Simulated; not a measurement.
Unnamed-code run on body-centred tetragonal Cu (not the stable fcc phase) with half of its atoms taken out (1 atom in the cell): self-consistent single point.

Computed with LDA (PW92), default PAW files made with PBE (plane waves; the unnamed code).

The change in words: 2 x 1 x 1 supercell, one Cu atom taken out, nothing relaxed; kpoints.mp_grid.grid: 16 16 16 → 8 16 16. Reference geometry:
```
CELL_PARAMETERS angstrom
     -1.45508     1.45508     1.36632
      1.45508    -1.45508     1.36632
      1.45508     1.45508    -1.36632
ATOMIC_POSITIONS crystal
  Cu 0.00000 0.00000 0.00000
```

Reference input (self-consistent single point, DFT, LDA (PW92), plane waves, default PAW files made with PBE): basis.ecutwfc = 420 eV; kpoints.mp_grid.grid = 16 16 16; hamiltonian.xc = lda; hamiltonian.pseudopotentials = {kind: paw} (the program's default PAW files); scf.occupations.method = gaussian; scf.occupations.width = 0.1 eV. This run's input differs from it in these lines:

Unnamed-code input:
```diff
@@ -3,3 +3,3 @@
   lattice:
-    - [-1.455082, 1.455082, 1.366322]
+    - [-2.910164, 2.910164, 2.732644]
     - [1.455082, -1.455082, 1.366322]
@@ -7,3 +7,3 @@
   atoms:
-    - { symbol: Cu, position: [0.000000, 0.000000, 0.000000] }
+    - { symbol: Cu, position: [0.500000, 0.000000, 0.000000] }
 basis:
@@ -12,3 +12,3 @@
   mp_grid:
-    grid: [16, 16, 16]
+    grid: [8, 16, 16]
 hamiltonian:
```

Log, with long lists cut:

```
SCF iter   1: F=—  HF=-6554.473856 eV  |F-HF|=—  |Δ(HF+E_count)|=         —  Δρ=1.72e-2  dr2=3.28e-2  ethr=1.77e-3  ⟨swp⟩=5.8  Hψ=38126  notcnv=0
all-band conjugate gradients solve this SCF's bands
preconditioner: auto → none
SCF iter   2: F=—  HF=-6554.474193 eV  |F-HF|=—  |Δ(HF+E_count)|=   3.37e-4  Δρ=1.32e-2  dr2=2.40e-2  ethr=1.73e-4  ⟨swp⟩=2.1  Hψ=17730  notcnv=0  defer=237
SCF iter   3: F=—  HF=-6554.467106 eV  |F-HF|=—  |Δ(HF+E_count)|=   7.09e-3  Δρ=1.63e-3  dr2=2.18e-4  ethr=1.26e-4  ⟨swp⟩=2.0  Hψ=12583  notcnv=0  defer=237
SCF iter   4: F=—  HF=-6554.467053 eV  |F-HF|=—  |Δ(HF+E_count)|=   5.30e-5  Δρ=1.58e-4  dr2=3.10e-6  ethr=1.15e-6  ⟨swp⟩=2.1  Hψ=10571  notcnv=0  defer=237
SCF iter   5: F=—  HF=-6554.467041 eV  |F-HF|=—  |Δ(HF+E_count)|=   1.27e-5  Δρ=2.00e-4  dr2=6.37e-6  ethr=1.63e-8  ⟨swp⟩=2.3  Hψ=11264  notcnv=0  defer=237
SCF iter   6: F=-6554.467040 eV  HF=-6554.467040 eV  |F-HF|=1.45e-8  |Δ(HF+E_count)|=   9.04e-7  Δρ=7.86e-6  dr2=1.37e-8  ethr=5.26e-10  ⟨swp⟩=4.5  Hψ=34155  notcnv=0
SCF 1 converged in 6 iterations: F = -6554.467040 eV  dr2 = 1.37e-8
Free energy (F): -6554.467040 eV
Internal energy: -6554.465894 eV  (E = F + TS)
E sigma→0 (E₀):  -6554.466467 eV
Entropy (-TS):   -0.001146 eV (-1.146 meV/atom)
Fermi energy:    5.574288 eV
--- Forces (eV/Å), atoms counted from 1 ---
  atom   1  Cu     0.00000000     0.00000000     0.00000000
--- Stress (GPa, compression-positive) ---
      -18.678878       0.000000       0.000000
        0.000000      -7.743974       3.730256
        0.000000       3.730255      -7.246744
  P = ⅓ Tr σ = -11.2232 GPa (-112.232 kbar)
  The stress holds the Pulay correction. Without it, at fixed plane waves, as pw.x and ABINIT print it: P = -11.2727 GPa
```

The run converged in 6 iterations. Against the reference run the free energy rises by 1.19 eV/atom. With one of the cell's two atoms gone, every second atomic plane is missing, so this is not the formation energy of an isolated vacancy.

The starting cell comes from a database of computed structures (which also holds hypothetical and non-ambient phases and stackings), without a prior relaxation at this level. Its lattice was rescaled by up to half a per cent. Spin polarisation is off.
